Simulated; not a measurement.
A self-consistent single point of InAs in the rock-salt structure (Fm-3m, 2 atoms in the cell; a high-pressure phase, not the zinc-blende semiconductor stable at ambient pressure) with the unnamed code.

Level of theory: LDA (PW92), default PAW files made with PBE (plane waves; the unnamed code).

The change in words: lattice scaled by 0.98; kpoints.mp_grid.grid: 10 10 10 → 19 19 19; scf.occupations.width: 0.0073 Ry → 0.0037 Ry. Reference geometry:
```
InAs
1.0
    0.00000     2.89169     2.89169
    2.89169     0.00000     2.89169
    2.89169     2.89169     0.00000
In As
1 1
Direct
  0.50000   0.50000   0.50000
  0.00000   0.00000   0.00000
```

Reference input (self-consistent single point, DFT, LDA (PW92), plane waves, default PAW files made with PBE): basis.ecutwfc = 30.9 Ry; kpoints.mp_grid.grid = 10 10 10; hamiltonian.xc = lda; hamiltonian.pseudopotentials = {kind: paw} (the program's default PAW files); scf.occupations.method = gaussian; scf.occupations.width = 0.0073 Ry. This run's input differs from it in these lines:

Unnamed-code input:
```diff
@@ -3,5 +3,5 @@
   lattice:
-    - [0.00000000, 2.89169200, 2.89169200]
-    - [2.89169200, 0.00000000, 2.89169200]
-    - [2.89169200, 2.89169200, 0.00000000]
+    - [0.00000000, 2.83385800, 2.83385800]
+    - [2.83385800, 0.00000000, 2.83385800]
+    - [2.83385800, 2.83385800, 0.00000000]
   atoms:
@@ -13,3 +13,3 @@
   mp_grid:
-    grid: [10, 10, 10]
+    grid: [19, 19, 19]
 hamiltonian:
@@ -21,3 +21,3 @@
     method: gaussian
-    width: 0.0073 Ry
+    width: 0.0037 Ry
 output:
```

Log, with long lists cut:

```
SCF iter   1: F=—  HF=-10230.975207 eV  |F-HF|=—  |Δ(HF+E_count)|=         —  Δρ=7.93e-3  dr2=2.10e-2  ethr=1.77e-3  ⟨swp⟩=5.9  Hψ=19270  notcnv=0
all-band conjugate gradients solve this SCF's bands
preconditioner: auto → Kerker (q_TF=auto, 2.516 Å⁻¹)
SCF iter   2: F=—  HF=-10230.968885 eV  |F-HF|=—  |Δ(HF+E_count)|=   6.32e-3  Δρ=4.39e-3  dr2=6.95e-3  ethr=7.48e-5  ⟨swp⟩=1.5  Hψ=5879  notcnv=0
SCF iter   3: F=—  HF=-10230.966886 eV  |F-HF|=—  |Δ(HF+E_count)|=   2.00e-3  Δρ=8.06e-4  dr2=4.29e-4  ethr=2.48e-5  ⟨swp⟩=2.0  Hψ=5199  notcnv=0
SCF iter   4: F=—  HF=-10230.966758 eV  |F-HF|=—  |Δ(HF+E_count)|=   1.28e-4  Δρ=3.54e-4  dr2=5.05e-5  ethr=1.53e-6  ⟨swp⟩=2.0  Hψ=7033  notcnv=0
SCF iter   5: F=—  HF=-10230.966746 eV  |F-HF|=—  |Δ(HF+E_count)|=   1.21e-5  Δρ=8.47e-5  dr2=3.40e-6  ethr=1.80e-7  ⟨swp⟩=2.0  Hψ=6726  notcnv=0
SCF iter   6: F=—  HF=-10230.966745 eV  |F-HF|=—  |Δ(HF+E_count)|=   4.75e-7  Δρ=2.20e-5  dr2=1.67e-7  ethr=1.22e-8  ⟨swp⟩=2.0  Hψ=7030  notcnv=0
SCF iter   7: F=-10230.966745 eV  HF=-10230.966745 eV  |F-HF|=1.67e-9  |Δ(HF+E_count)|=   4.74e-8  Δρ=4.99e-6  dr2=6.87e-9  ethr=3.57e-10  ⟨swp⟩=5.1  Hψ=16969  notcnv=0
SCF 1 converged in 7 iterations: F = -10230.966745 eV  dr2 = 6.87e-9
Free energy (F): -10230.966745 eV
Internal energy: -10230.965218 eV  (E = F + TS)
E sigma→0 (E₀):  -10230.965981 eV
Entropy (-TS):   -0.001527 eV (-0.764 meV/atom)
Fermi energy:    10.157577 eV
--- Forces (eV/Å), atoms counted from 1 ---
  atom   1  In     0.00000000     0.00000000    -0.00000000
  atom   2  As     0.00000000    -0.00000000    -0.00000000
--- Stress (GPa, compression-positive) ---
       -2.525862       0.000000      -0.000000
        0.000000      -2.525862       0.000000
       -0.000000       0.000000      -2.525862
  P = ⅓ Tr σ = -2.5259 GPa (-25.259 kbar)
  The stress holds the Pulay correction. Without it, at fixed plane waves, as pw.x and ABINIT print it: P = -2.5572 GPa
```

The run converged in 7 iterations. Against the reference run the free energy drops by 28.8 meV/atom and the pressure goes from -5.97 to -2.53 GPa.

The starting cell comes from a database of computed structures (which also holds hypothetical and non-ambient phases and stackings), without a prior relaxation at this level. Its lattice was rescaled by up to half a per cent. For this run, on top of that: lattice scaled by 0.98. The unnamed code's pressure includes its estimate of the finite-basis (Pulay) stress. The run gives no clean gap (levels at the Fermi energy touch, overlap or are partly filled at this smearing), which alone does not show that the compound is a metal.
